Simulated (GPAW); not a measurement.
# Input and output of a self-consistent single point for Zr2HC (P3m1, 4 atoms in the cell) (GPAW)

Computed with PBEsol, GPAW PAW datasets PBEsol (made by gpaw-setup) (plane waves; GPAW).

Input as run:

```python
from ase import Atoms
from ase.units import GPa
from gpaw import GPAW, PW, FermiDirac

atoms = Atoms(['Zr', 'Zr', 'H', 'C'],
              cell=[[3.341910, 0.000000, 0.000000],
                    [-1.670955, 2.894179, 0.000000],
                    [0.000000, 0.000000, 5.465100]],
              scaled_positions=[[0.000000, 0.000000, 0.765770],
                                [0.333333, 0.666667, 0.234730],
                                [0.000000, 0.000000, 0.387680],
                                [0.666667, 0.333333, 0.995820]],
              pbc=True)

calc = GPAW(mode=PW(950),
            xc='PBEsol',
            kpts=(13, 13, 7),
            occupations=FermiDirac(0.1),
            nbands=-10,
            convergence={'forces': 0.001},
            symmetry={'symmorphic': False, 'tolerance': 0.0005},
            maxiter=100,
            txt='-')

atoms.calc = calc

energy = atoms.get_potential_energy()
print('Energy (eV):', round(energy, 6))
forces = atoms.get_forces()
print('Forces (eV/Ang):')
print(forces.round(5))
stress = atoms.get_stress()
print('Stress (GPa, Voigt):', (stress / GPa).round(4))
```

Log, with long lists cut:

```
Input parameters:
  convergence: {forces: 0.001}
  kpts: [13 13  7]
  maxiter: 100
  mode: {ecut: 950.0,
         name: pw}
  nbands: -10
  occupations: {fixmagmom: False,
                name: fermi-dirac,
                width: 0.1}
  symmetry: {symmorphic: False,
             tolerance: 0.0005}
  xc: PBEsol

species:
  Zr:
    name: Zirconium
    Z: 40.0
    valence: 12
    core: 28
    charge: 0.0
    file: Zr.PBEsol.gz

    # Using partial waves for Zr as LCAO basis

  H:
    name: Hydrogen
    Z: 1.0
    valence: 1
    core: 0
    charge: 0.0
    file: H.PBEsol.gz

    # Using partial waves for H as LCAO basis

  C:
    name: Carbon
    Z: 6.0
    valence: 4
    core: 2
    charge: 0.0
    file: C.PBEsol.gz

    # Using partial waves for C as LCAO basis

Reference energy: -196710.908139  # eV

Spin-paired calculation

Convergence criteria:
 Maximum [total energy] change in last 3 cyles: 0.0005 eV / valence electron
 Maximum integral of absolute [dens]ity change: 0.0001 electrons / valence electron
 Maximum integral of absolute [eigenst]ate change: 4e-08 eV^2 / valence electron
 Maximum change in the atomic [forces] across last 2 cycles: 0.001 eV/Ang OR
Maximum error relative to the maximum force is below inf
 Maximum number of scf [iter]ations: 100

Symmetries present (total): 6
Symmetries with fractional translations: 0
1183 k-points: 13 x 13 x 7 Monkhorst-Pack grid
126 k-points in the irreducible part of the Brillouin zone
       k-points in crystal coordinates                weights
   0:     0.00000000    0.00000000    0.00000000          1/1183
   1:     0.00000000    0.00000000    0.14285714          2/1183
   2:     0.00000000    0.00000000    0.28571429          2/1183
   [... 7 lines left out ...]
          ...
 125:     0.46153846    0.46153846    0.42857143         12/1183

Wave functions: Plane wave expansion
  Cutoff energy: 950.000 eV
  Number of coefficients (min, max): 3489, 3568
  Pulay-stress correction: 0.000000 eV/Ang^3 (de/decut=0.000000)

Occupation numbers: Fermi-Dirac:
  width: 0.1000  # eV

Eigensolver

Densities:
  Coarse grid: 24*24*40 grid
  Fine grid: 48*48*80 grid
  Total Charge: 0.000000

Density mixing:
  Method: separate
  Backend: pulay
  Linear mixing parameter: 0.05
  old densities: 5
  Damping of long wavelength oscillations: 50

Hamiltonian:
  XC and Coulomb potentials evaluated on a 48*48*80 grid
  External potential:
    NoExternalPotential

XC parameters: PBEsol with 2 nearest neighbor stencil

Number of atoms: 4
Number of atomic orbitals: 31
Number of bands in calculation: 24
Number of valence electrons: 29
Bands to converge: occupied

Density initialized from atomic densities
  24 bands from LCAO basis set

Atomic positions and initial magnetic moments

Positions:
   0 Zr     0.000000    0.000000    4.185010    ( 0.0000,  0.0000,  0.0000)
   1 Zr    -0.000002    1.929454    1.282823    ( 0.0000,  0.0000,  0.0000)
   2 H      0.000000    0.000000    2.118710    ( 0.0000,  0.0000,  0.0000)
   3 C      1.670957    0.964725    5.442256    ( 0.0000,  0.0000,  0.0000)

Unit cell:
           periodic     x           y           z      points  spacing
  1. axis:    yes    3.341910    0.000000    0.000000    24     0.1206
  2. axis:    yes   -1.670955    2.894179    0.000000    24     0.1206
  3. axis:    yes    0.000000    0.000000    5.465100    40     0.1366

  Lengths:   3.341910   3.341910   5.465100
  Angles:   90.000000  90.000000 120.000000

Effective grid spacing dv^(1/3) = 0.1319

     iter     time        total  log10-change:
                         energy   eigst   dens  force
iter:   1 --:--:--   -34.865129
iter:   2 --:--:--   -34.021985   -0.67  -0.99
iter:   3 --:--:--   -32.299257   -0.55  -1.05
iter:   4 --:--:--   -32.219428   -1.40  -1.42
iter:   5 --:--:--   -32.195766   -1.41  -1.51
iter:   6 --:--:--   -32.155370   -1.84  -1.74
iter:   7 --:--:--   -32.153798   -2.81  -2.02
iter:   8 --:--:--   -32.151113c  -3.37  -2.05
iter:   9 --:--:--   -32.139005   -2.58  -2.16
iter:  10 --:--:--   -32.139062c  -3.56  -2.58
iter:  11 --:--:--   -32.138866c  -4.36  -2.60
iter:  12 --:--:--   -32.138011c  -3.86  -2.64
iter:  13 --:--:--   -32.137955c  -4.85  -3.10
iter:  14 --:--:--   -32.137839c  -5.23  -3.25
iter:  15 --:--:--   -32.137828c  -5.79  -3.51
iter:  16 --:--:--   -32.137866c  -5.54  -3.57
iter:  17 --:--:--   -32.137866c  -6.48  -3.97
iter:  18 --:--:--   -32.137865c  -7.31  -3.99
iter:  19 --:--:--   -32.137856c  -6.51  -4.02c
iter:  20 --:--:--   -32.137853c  -7.28  -4.31c
iter:  21 --:--:--   -32.137848c  -7.54c -4.44c
iter:  22 --:--:--   -32.137848c  -8.22c -4.58c -3.23c

Converged after 22 iterations.

Dipole moment: (-2.734081, 1.578522, 0.996302) |e|*Ang

Energy contributions relative to reference atoms: (reference = -196710.908139)

Kinetic:        +16.169454
Potential:      -20.241914
External:        +0.000000
XC:             -28.752206
Entropy (-ST):   -0.085160
Local:           +0.729398
SIC:             +0.000000
--------------------------
Free energy:    -32.180428
Extrapolated:   -32.137848

Showing only first 2 kpts
 Kpt  Band  Eigenvalues  Occupancy
  0    12      6.84273    2.00000
  0    13     10.05655    0.00024
  0    14     10.49775    0.00000
  0    15     10.49776    0.00000

  1    12      6.81769    2.00000
  1    13      9.71861    0.00712
  1    14     10.39048    0.00001
  1    15     10.39048    0.00001

Fermi level: 9.15523

No gap
No difference between direct/indirect transitions
Energy (eV): -32.137848

Forces in eV/Ang:
  0 Zr    0.00000    0.00000    0.28681
  1 Zr    0.00000    0.00000   -0.28820
  2 H     0.00000    0.00000    0.03115
  3 C     0.00000   -0.00000   -0.02798

Stress tensor:
     0.027754    -0.000000     0.000000
    -0.000000     0.027754     0.000000
     0.000000     0.000000     0.029188
Stress (GPa, Voigt): [ 4.4468  4.4468  4.6765  0.      0.     -0.    ]
```

The run converged in 22 iterations. GPAW prints stress with tension positive.

The starting cell comes from a database of computed structures (which also holds hypothetical and non-ambient phases and stackings), without a prior relaxation at this level.

Cost on one core of a shared machine: roughly 4 min.
